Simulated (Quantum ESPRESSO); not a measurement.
Troubleshooting Quantum ESPRESSO: a failed run on LuIr2 (Fd-3m, 6 atoms in the cell). The aim is a self-consistent single point with DFT, PBEsol, plane waves, PSlibrary PAW (PBE) pseudopotentials.

The input file:

```fortran
&control
  calculation = 'scf',
  outdir = './work',
  pseudo_dir = './',
  tprnfor = .true.,
  tstress = .true.,
/
&system
  ibrav = 2,
  A = 7.4530000000,
  nat = 6,
  ntyp = 2,
  ecutwfc = 50,
  ecutrho = 500,
  occupations = 'smearing',
  smearing = 'marzari-vanderbilt',
  degauss = 0.0147,
  input_dft = 'pbesol',
/
&electrons
  conv_thr = 1.0d-10,
/
ATOMIC_SPECIES
Ir   192.2170  Ir.pbe-n-kjpaw_psl.1.0.0.UPF
Lu   174.9668  Lu.pbe-spdn-kjpaw_psl.1.0.0.UPF
ATOMIC_POSITIONS crystal
Ir    0.6250000000    0.6250000000    0.6250000000
Ir    0.1250000000    0.6250000000    0.6250000000
Ir    0.6250000000    0.6250000000    0.1250000000
Ir    0.6250000000    0.1250000000    0.6250000000
Lu    0.0000000000    0.0000000000    0.0000000000
Lu1    0.2500000000    0.2500000000    0.2500000000
K_POINTS automatic
6 6 6  0 0 0
```

Output, abridged:

```
     This program is part of the open-source Quantum ESPRESSO suite
     for quantum simulation of materials; please cite

 %%%%%%%%%%%%%%%%%%%%%%%%%%%%%%%%%%%%%%%%%%%%%%%%%%%%%%%%%%%%%%%%%%%%%%%%%%%%%%
     Error in routine read_cards (6):
     species Lu1 in ATOMIC_POSITIONS is nonexistent
 %%%%%%%%%%%%%%%%%%%%%%%%%%%%%%%%%%%%%%%%%%%%%%%%%%%%%%%%%%%%%%%%%%%%%%%%%%%%%%

     stopping ...
```

Problem. Read the log: what does the program object to, and what is the fix?

Solution. The fault is an atom label that is not in the list of species. Labels in the positions must match the species card. To fix it, correct the label. The program stopped before any SCF iteration.

An input that runs soundly differs in these lines (not the only fix; some lines may just follow from the change or write a value another way):
```diff
-Lu1    0.2500000000    0.2500000000    0.2500000000
+Lu    0.2500000000    0.2500000000    0.2500000000
```

With that input, the run converged in 21 iterations: free energy E − TS -56655.0884 eV; Fermi level (on the code's own zero) 16.05 eV; pressure -3.60 GPa (DFT, PBEsol, plane waves, PSlibrary PAW (PBE) pseudopotentials).

On the sound input: the starting cell comes from a database of published, mostly measured structures (it also holds non-ambient and calculated ones), without a prior relaxation at this level. Spin polarisation is off. With a pressure of about -4 GPa the cell is away from its equilibrium volume at this level.
